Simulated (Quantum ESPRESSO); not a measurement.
Quantum ESPRESSO 7.5, DFT, PBE, plane waves, PseudoDojo 0.5 standard norm-conserving PBE (local tails restored to the Coulomb form): fcc Cu, atoms displaced (Cu8), 8 atoms. Basis and mesh were picked for this test and aren't claimed converged.

| Item | Result |
|---|---|
| cell | 5.11, 5.11, 5.11 Å; 60, 60, 60° |
| distance to the nearest atom | 2.45 to 2.52 Å |
| task | scf |
| k mesh | 4×4×4 |
| ecutwfc | 92 Ry |
| ecutrho | 368 Ry |
| occupations | smearing |
| smearing | mv |
| degauss | 0.02 Ry |
| conv_thr | 8e-09 Ry |
| tprnfor | true |
| tstress | false |
| diagonalization | paro |
| k-point pools (-nk) | 12 |
| mixing_mode | plain (default) |
| mixing_beta | 0.7 (default) |
| mixing_ndim | 8 (default) |
| k-points computed | 36 |
| bands | 91 |
| electrons | 152 |
| G-vectors of the density | 76321 |
| FFT grid | 60×60×60 |

Hardware: Intel Xeon 6 (Granite Rapids), 96 cores on 1 socket, 2 hardware threads a core, 3 L3 cache groups, 3 NUMA nodes.

Run on 96 ranks, it takes 15 s from launch to exit:

```bash
OMP_NUM_THREADS=1 mpirun -np 96 pw.x -nk 12 -in pw.in
```

From its output:

```
     Parallel version (MPI & OpenMP), running on      96 processor cores
     Number of MPI processes:                96
     Threads/MPI process:                     1
     K-points division:     npool     =      12
     R & G space division:  proc/nbgrp/npool/nimage =       8
     Subspace diagonalization in iterative solution of the eigenvalue problem:
     a serial algorithm will be used
     Using Slab Decomposition
     number of atoms/cell      =            8
     number of electrons       =       152.00
     number of Kohn-Sham states=           91
     kinetic-energy cutoff     =      92.0000  Ry
     charge density cutoff     =     368.0000  Ry
     scf convergence threshold =      8.0E-09
     mixing beta               =       0.7000
     number of iterations used =            8  plain     mixing
     No symmetry found
     number of k points=    36  Marzari-Vanderbilt smearing, width (Ry)=  0.0200
     Dense  grid:    76321 G-vectors     FFT dimensions: (  60,  60,  60)
     Estimated max dynamical RAM per process >      20.17 MB
     Estimated total dynamical RAM >       1.69 GB
...
     init_run     :      0.36s CPU      0.39s WALL (       1 calls)
     electrons    :     12.46s CPU     13.98s WALL (       1 calls)
     forces       :      0.05s CPU      0.05s WALL (       1 calls)

     Called by init_run:
     wfcinit      :      0.11s CPU      0.14s WALL (       1 calls)
     potinit      :      0.02s CPU      0.02s WALL (       1 calls)
     hinit0       :      0.22s CPU      0.22s WALL (       1 calls)

     Called by electrons:
     c_bands      :     11.81s CPU     13.13s WALL (      12 calls)
     sum_band     :      0.53s CPU      0.71s WALL (      12 calls)
     v_of_rho     :      0.09s CPU      0.11s WALL (      13 calls)
     mix_rho      :      0.01s CPU      0.02s WALL (      12 calls)

     Called by c_bands:
     init_us_2    :      0.07s CPU      0.08s WALL (      78 calls)
     paro_k       :      9.91s CPU     11.22s WALL (      36 calls)

     Called by paro_*:
     h_psi        :      4.95s CPU      6.04s WALL (     605 calls)
     g_psi        :      0.09s CPU      0.09s WALL (     722 calls)

     Called by h_psi:
     h_psi:calbec :      0.48s CPU      0.55s WALL (     605 calls)
     vloc_psi     :      4.04s CPU      5.03s WALL (     605 calls)
     add_vuspsi   :      0.38s CPU      0.39s WALL (     605 calls)

     General routines
     calbec       :      0.50s CPU      0.57s WALL (     617 calls)
     fft          :      0.24s CPU      0.26s WALL (     140 calls)
     ffts         :      0.00s CPU      0.00s WALL (      12 calls)
     fftw         :      4.06s CPU      5.12s WALL (   32272 calls)

     Parallel routines

     PWSCF        :     12.92s CPU     14.52s WALL
```

Times are wall-clock medians of two to five runs, from launch to exit, with nothing else on the machine. Unless noted, each process is bound to its own block of adjacent cores. The build: conda-forge: Open MPI 5.0, OpenMP, OpenBLAS 0.3.34 (pthreads), FFTW, ScaLAPACK, ELPA; another build can shift the numbers. Scratch files lie in a memory file system.

### Question
Read the timing block: which change would cut the largest part, on the same cores and with the result kept within 1.0 meV/atom in energy, 10 meV/Å in forces (largest component)?

### Answer
The largest part is the rest of the band solver (c_bands and wfcinit less FFTs, projectors and diagonalisation: overlaps, rotations, waiting), 47 % of the time from launch to exit. One change that relieves it (others may too): going from diagonalization = paro to diagonalization = david (default), one of the fastest of the measured ones that keep the result: 15 s to 8.8 s (1.7× as fast). The largest move is in the rest of the band solver (c_bands and wfcinit less FFTs, projectors and diagonalisation: overlaps, rotations, waiting): 7.3 s to 1.8 s. SCF iterations go from 12 to 14. These two results differ by: energy equal as printed, forces (largest component) 0.13 meV/Å. Others tried: diagonalization = rmm-davidson (9.0 s); diagonalization = david (default), diago_david_ndim = 3 (9.1 s); diagonalization = david (default), diago_david_ndim = 4 (9.1 s); diagonalization = rmm-davidson, diago_rmm_ndim = 6 (9.1 s); diagonalization = david (default), diago_thr_init = 1e-05 (9.2 s); diagonalization = rmm-davidson, diago_rmm_conv = true (9.3 s); diagonalization = david (default), diago_full_acc = true (10 s); diagonalization = rmm-paro (10 s); diagonalization = rmm-davidson, diago_rmm_ndim = 2 (12 s); diagonalization = cg, diago_cg_maxiter = 5 (20 s); diagonalization = cg (21 s).
